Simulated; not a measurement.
**A constructed model of the (110) surface of bcc Mo, a layer of Ni in place of the third plane (bottom of the slab: a bare face, its two planes held)**

Computed with PBE (plane waves to 420 eV, PAW).

Set-up: 6 atoms, 10.8 Å thick at the start with caps and adatoms (thin: gaps and levels are the slab's own); mesh 14x14x1; 0.1 eV smearing; dipole correction on; 2 atoms held, the rest relaxed; held to the start's symmetry, so lower structures may exist; spin-polarised, no spin-orbit, no U. The starting moment vanished. In PBE it is, or lies within 0.01 eV a 1x1 cell of, the lowest of the 2 structures of its composition computed so far; subsurface sites and larger cells were not tried.

```json
{
  "work_function_of_the_top_face": "4.49 eV",
  "energy_released_by_relaxation": "0.083 eV",
  "magnetic_moment_of_the_cell": "0.00 μB",
  "cost": "around 6 core-minutes (rough)"
}
```
